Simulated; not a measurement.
A 73-atom cell of N interstitial in TaAs (I4_1md), charge 0, off equilibrium (a step of a relaxation). All values below come from PBE, PAW (plane waves to 420 eV). 4×4×3 shifted k-points, no spin polarisation. The relaxation began from host sites. No random moves were made, so the site's symmetry is held. Other starts of this defect can end lower.

```
73
Lattice="10.389 0.000 0.000 0.000 10.389 0.000 0.000 0.000 11.734" Properties=species:S:1:pos:R:3 pbc="T T T"
Ta     0.000    -0.014     5.861
Ta     0.000     1.669     8.740
Ta     1.748    -0.011     2.970
Ta     1.690     1.678     0.057
As     0.000    -0.091     1.077
As     0.000     1.726     3.905
As     1.843    -0.091     9.722
As     1.743     1.732     6.807
Ta     0.000     3.481     5.845
Ta     0.000     5.170     8.805
Ta     1.750     3.455     2.942
Ta     1.725     5.175     0.003
As     0.000     3.490     1.030
As     0.000     5.193     3.894
As     1.774     3.479     9.752
As     1.729     5.188     6.830
Ta     0.000     6.916     5.867
Ta     0.000     8.651     8.800
Ta     1.734     6.922     2.935
Ta     1.743     8.648     0.004
As     0.000     6.920     0.964
As     0.000     8.645     3.908
As     1.731     6.913     9.768
As     1.732     8.644     6.832
Ta     3.464    -0.012     5.861
Ta     3.462     1.722     8.800
Ta     5.194    -0.010     2.948
Ta     5.194     1.719     0.008
As     3.470    -0.014     0.984
As     3.476     1.729     3.907
As     5.194    -0.013     9.765
As     5.194     1.722     6.827
Ta     3.469     3.464     5.865
Ta     3.467     5.191     8.802
Ta     5.194     3.467     2.941
Ta     5.194     5.188     0.012
As     3.475     3.463     0.969
As     3.465     5.195     3.900
As     5.194     3.451     9.770
As     5.194     5.192     6.832
Ta     3.462     6.917     5.866
Ta     3.497     8.612     8.782
Ta     5.194     6.920     2.931
Ta     5.194     8.643     0.002
As     3.462     6.912     0.969
As     3.470     8.643     3.904
As     5.194     6.902     9.781
As     5.194     8.650     6.811
Ta     6.925    -0.012     5.861
Ta     6.927     1.722     8.800
Ta     8.640    -0.011     2.970
Ta     8.699     1.678     0.057
As     6.919    -0.014     0.984
As     6.913     1.729     3.907
As     8.546    -0.091     9.722
As     8.646     1.732     6.807
Ta     6.920     3.464     5.865
Ta     6.921     5.191     8.802
Ta     8.639     3.455     2.942
Ta     8.664     5.175     0.003
As     6.914     3.463     0.969
As     6.923     5.195     3.900
As     8.615     3.479     9.752
As     8.660     5.188     6.830
Ta     6.926     6.917     5.866
Ta     6.892     8.612     8.782
Ta     8.655     6.922     2.935
Ta     8.646     8.648     0.004
As     6.927     6.912     0.969
As     6.919     8.643     3.904
As     8.658     6.913     9.768
As     8.657     8.644     6.832
N      0.000     1.460    10.657
```

**Question.** Which atoms (counted from 1) feel the largest forces, and how much energy is released by the end of this relaxation?

**Answer.** 
```json
[
 {"atom": "N73", "Fx": "0.00", "Fy": "1.33", "Fz": "0.56", "size (eV/Å)": "1.45"},
 {"atom": "Ta2", "Fx": "0.00", "Fy": "0.08", "Fz": "-0.69", "size (eV/Å)": "0.69"},
 {"atom": "As5", "Fx": "0.00", "Fy": "-0.31", "Fz": "0.09", "size (eV/Å)": "0.32"}
]
```
Relaxation lowers the energy by 0.22 eV.
